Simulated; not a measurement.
The reference is PtS₂ in the CdI2 type structure (space group P-3m1, No. 164; a = 3.560 Å, c = 4.382 Å; layered; relaxed with 0.1 eV smearing).

Level of theory: PBEsol-D3(BJ) (PAW; 420 eV plane waves; spin-orbit coupling left out).

Base values:

The pressure is 0.0 GPa and the band gap is zero.

Now apply this change: an isotropic linear strain of +1.50 %, atoms relaxed at fixed cell.

Problem. Estimate the effect on the largest internal atomic displacement, energy relative to the base, pressure and band gap.

Solution. The largest internal atomic displacement amounts to 0.038 Å; the energy goes up by 10 meV/atom; the pressure (mean of the normal stresses, compression positive) goes from zero to -4.3 GPa; the band gap is still zero.

Spin-orbit coupling, missing from the scalar runs, can matter with Pt. No phonon test of stability was made. The final runs are not spin-polarised. PBEsol-D3(BJ) pulls the layers much too close together here: c is far shorter than in real PtS2, which is a semiconductor. The zero gap and the response to strain belong to this collapsed cell, not to the real material.
